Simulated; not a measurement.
Worked example: self-consistent single point of TaAs (I4_1md, 4 atoms in the cell) in the unnamed code

Computed with PBE, PAW files (plane waves; the unnamed code).

This input was run:

Unnamed-code input:
```yaml
crystal:
  lattice:
    - [-1.695988, 1.695988, 5.779921]
    - [1.695988, -1.695988, 5.779921]
    - [1.695988, 1.695988, -5.779921]
  atoms:
    - { symbol: Ta, position: [0.499970, 0.999970, 0.500000] }
    - { symbol: Ta, position: [0.749970, 0.749970, 0.000000] }
    - { symbol: As, position: [0.082630, 0.582630, 0.500000] }
    - { symbol: As, position: [0.332630, 0.332630, 0.000000] }
kpoints:
  mp_grid: { grid: [8, 8, 8] }
hamiltonian:
  xc: pbe
  pseudopotentials: { paw: { folder: ./paw }, kind: paw }
scf:
  occupations: { method: gaussian, width: 0.0073 Ry }
output:
  forces: true
  eigenvalues: true
  stress: true
```

Output (repeated stretches shortened):

```
WARN basis.ecutwfc = 420 eV, the default
WARN dft: RAYON_NUM_THREADS=1 ignored (pool sized by the plan → 1); use --threads N
basis.fft_grid_basis auto: the FFT boxes are laid along the combinations [[1, 0, 1], [0, 1, 1], [0, 0, 1]] of the cell's own vectors, 3.392, 3.392 and 6.258 Å …
Pseudopotentials: kind: paw
Pseudopotential: Ta, paw, valence charge 13
Pseudopotential: As, paw, valence charge 15
Crystal: 4 atoms, lattice volume = 66.501 Å³
Basis set: ecut = 420 eV, 1323 PW (Γ), FFT grids on a1+a3, a2+a3, a3, exchange–correlation on 48×48×90 points (8 copies of the dense FFT grid, shifted against one another)
Bands: 34, of which v1, the nominal top of the filled ones, is band 28 counted from 1 (27 counted from 0)
Symmetry: 8 space group operations
Space group: I41md (ITA 109), of the structure as read, at distance tolerance 4.1e-5 Å
k-points: 59 of 512 (time reversal used)
Initial density: superposition of atomic densities (chi_scale 0.1, normalization cell, long waves kept (reshape's long-wave potential 0.00 eV rms))
Initial wavefunctions: pseudopotential atomic-orbital guess
Eigensolver: davidson
Functional: x = pbe(κ = 0.804, μ = 0.2195149727645171), c = pbe(β = 0.06672455060314922)
SCF iter   1: F=—  HF=-29581.226546 eV  |F-HF|=—  |Δ(HF+E_count)|=         —  Δρ=4.46e-2  dr2=1.47e0  ethr=3.10e-3  ⟨swp⟩=5.1  Hψ=7540  notcnv=0
all-band conjugate gradients solve this SCF's bands
preconditioner: auto → Kerker (q_TF=auto, 2.651 Å⁻¹)
SCF iter   2: F=—  HF=-29580.946708 eV  |F-HF|=—  |Δ(HF+E_count)|=   2.80e-1  Δρ=2.68e-2  dr2=5.15e-1  ethr=2.62e-3  ⟨swp⟩=2.0  Hψ=2737  notcnv=0  defer=85
SCF iter   3: F=—  HF=-29580.802259 eV  |F-HF|=—  |Δ(HF+E_count)|=   1.44e-1  Δρ=4.79e-3  dr2=1.78e-2  ethr=9.20e-4  ⟨swp⟩=2.2  Hψ=3724  notcnv=0  defer=85
SCF iter   4: F=—  HF=-29580.787847 eV  |F-HF|=—  |Δ(HF+E_count)|=   1.44e-2  Δρ=1.99e-3  dr2=3.06e-3  ethr=3.18e-5  ⟨swp⟩=2.0  Hψ=3731  notcnv=0  defer=85
SCF iter   5: F=—  HF=-29580.788053 eV  |F-HF|=—  |Δ(HF+E_count)|=   2.06e-4  Δρ=5.85e-4  dr2=2.70e-4  ethr=5.46e-6  ⟨swp⟩=3.0  Hψ=3503  notcnv=0  defer=85
SCF iter   6: F=—  HF=-29580.788013 eV  |F-HF|=—  |Δ(HF+E_count)|=   3.99e-5  Δρ=1.05e-4  dr2=8.80e-6  ethr=4.81e-7  ⟨swp⟩=2.7  Hψ=3090  notcnv=0  defer=85
SCF iter   7: F=—  HF=-29580.788000 eV  |F-HF|=—  |Δ(HF+E_count)|=   1.26e-5  Δρ=3.14e-5  dr2=5.25e-7  ethr=1.57e-8  ⟨swp⟩=2.8  Hψ=3311  notcnv=0  defer=84
SCF iter   8: F=-29580.788000 eV  HF=-29580.788000 eV  |F-HF|=1.24e-8  |Δ(HF+E_count)|=   1.22e-8  Δρ=5.08e-6  dr2=2.02e-8  ethr=1.79e-10  ⟨swp⟩=8.9  Hψ=8946  notcnv=0
SCF 1 converged in 8 iterations: F = -29580.788000 eV  dr2 = 2.02e-8
SCF converged after 8 iterations
Free energy (F): -29580.788000 eV
Harris-Foulkes:  -29580.788000 eV  (|F-HF|=1.24e-8)
Internal energy: -29580.783295 eV  (E = F + TS)
E sigma→0 (E₀):  -29580.785648 eV
Entropy (-TS):   -0.004705 eV (-1.176 meV/atom)
Fermi energy:    17.568156 eV
--- Per-component energies (eV) ---
  E_band       = -525.995692
  E_kinetic    = 991.872790
  E_local      = -4434.445618  (includes V_loc(G=0)·N_el)
  E_nonlocal   = -807.571163
  E_hartree    = 2389.307962
  E_xc         = -788.505408
  E_vxc        = -622.005558  (∫ρ·V_xc dr)
  E_paw        = -20637.529695  (= ΣΔE_a)
  E_vpaw       = -432.458514  (= ΣTr[D̂ρ^β])
  E_aug_tail   = 0.000171  (compensation charges beyond the density's cutoff)
  E_ewald      = -6293.912334
  E_smearing   = -0.004705  (= −TS)
  E_closure    = -0.000000  (closes the sum)
  Σ components = -29580.788000   (vs F -29580.788000, Δ=0.00e0)
--- Forces (eV/Å), atoms counted from 1 ---
  atom   1  Ta     0.00000000     0.00000000     0.05027161
  atom   2  Ta    -0.00000000     0.00000000     0.05027161
  atom   3  As     0.00000000    -0.00000000    -0.05027148
  atom   4  As    -0.00000000     0.00000000    -0.05027148
  max |Σ_I F_I| component: 2.67e-7 eV/Å
--- Stress (GPa, compression-positive) ---
       12.215814       0.000000      -0.000000
        0.000000      12.215814       0.000000
       -0.000000       0.000000      10.253250
  P = ⅓ Tr σ = 11.5616 GPa (115.616 kbar)
  The stress holds the Pulay correction. Without it, at fixed plane waves, as pw.x and ABINIT print it: P = 11.5213 GPa
--- Band table (eV; the first three rows and the last of 59) ---
  k-point 0: bands = ["-50.6488", "-50.6361", "-18.2501", "-18.2501", "-18.2162", "-18.2139", "-18.2002", "-18.1981", "-18.1968", "-18.1968", "-18.1962", "-18.1843", "-17.2874", "-17.1837", "-17.1837", "-17.0507", "-17.0507", "-16.9913", "3.2316", [...]
  k-point 1: bands = ["-50.6467", "-50.6350", "-18.2574", "-18.2523", "-18.2178", "-18.2120", "-18.2089", "-18.2065", "-18.1952", "-18.1951", "-18.1861", "-18.1838", "-17.2717", "-17.2084", "-17.2037", "-17.0799", "-17.0638", "-16.9888", "3.6672", [...]
  k-point 2: bands = ["-50.6414", "-50.6325", "-18.2734", "-18.2499", "-18.2319", "-18.2316", "-18.2095", "-18.2032", "-18.1918", "-18.1906", "-18.1814", "-18.1811", "-17.2940", "-17.2546", "-17.1930", "-17.1406", "-17.0998", "-16.9890", "4.7524", [...]
  k-point 58: bands = ["-50.6424", "-50.6424", "-18.2576", "-18.2576", "-18.2113", "-18.2113", "-18.1991", "-18.1991", "-18.1947", "-18.1947", "-18.1873", "-18.1873", "-17.2019", "-17.2019", "-17.1407", "-17.1407", "-17.0344", "-17.0344", "4.2951", [...]
```

The run converged in 8 iterations.

The starting cell comes from a database of computed structures (which also holds hypothetical and non-ambient phases and stackings), without a prior relaxation at this level. Its lattice was rescaled by a random factor within 2.5 % of one. Spin-orbit coupling is off. Spin polarisation is off. With a pressure of about 12 GPa the cell is away from its equilibrium volume at this level. The unnamed code's pressure includes its estimate of the finite-basis (Pulay) stress.
